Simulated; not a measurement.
Base system: PbSe in the rock salt structure (space group Fm-3m, No. 225; a = 6.218 Å). Axes: x, y, z lie along the cube axes.

(Cell as relaxed with PBE.)

Levels (PAW): PBE (420 eV, no spin-orbit coupling); r2SCAN (500 eV, without spin-orbit coupling).

Each level relaxes its own structure.

| base | PBE | r2SCAN |
|---|---|---|
| volume per atom | 30.05 Å³ | 29.48 Å³ |
| lattice parameter a | 6.218 Å | 6.178 Å |
| band gap | 0.43 eV | 0.67 eV |

Now apply this change: compressive biaxial strain of 2.44 % in the plane normal to [001], as in epitaxy on a mismatched substrate; the out-of-plane cell vector and the atoms relax.

| quantity | PBE | r2SCAN |
|---|---|---|
| shortest interatomic distance | 3.033 Å | ? |
| mean in-plane stress (compression positive) | +3.6 GPa | ? |
| out-of-plane strain | +0.52 % | ? |

### Question
Predict the r2SCAN column.

### Answer

- shortest interatomic distance, r2SCAN: 3.014 Å
- mean in-plane stress (compression positive), r2SCAN: +4.0 GPa
- out-of-plane strain, r2SCAN: +0.51 %

PBE's shortest interatomic distance lies 0.019 Å above r2SCAN's (0.6 %); PBE's in-plane stress lies 0.4 GPa below r2SCAN's. Neither level is exact; r2SCAN is the comparison here, not a measurement.

Spin-orbit coupling, missing from the scalar runs, can matter with Pb. No phonon test of stability was made.
